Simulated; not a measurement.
Start from CdO in the rock salt structure (space group Fm-3m, No. 225; a = 4.708 Å). Axes: x, y, z lie along the cube axes.

Computed with an electronic-structure code, r2SCAN, PAW, cutoff 500 eV, without spin-orbit coupling, earlier PAW set.

For the base:

The shortest interatomic distance is 2.354 Å and the pressure is 0.00 GPa.

One thing is altered: the symmetric strain tensor [-0.0113 -0.0052 -0.0005; -0.0052 0.0008 0.0024; -0.0005 0.0024 -0.0201]; the atoms relax in the strained cell.

Task: What does the calculation give for the shortest interatomic distance after the change?

Result: The shortest interatomic distance shrinks by 0.047 Å to 2.307 Å.

Task: What does the calculation give for the pressure after the change?

Result: The pressure (mean of the normal stresses, compression positive) goes from zero to 5.02 GPa.

Task: Estimate the effect on the energy relative to the base.

Result: The energy increases by 7.4 meV/atom.

Whether these cells are dynamically stable was not tested.
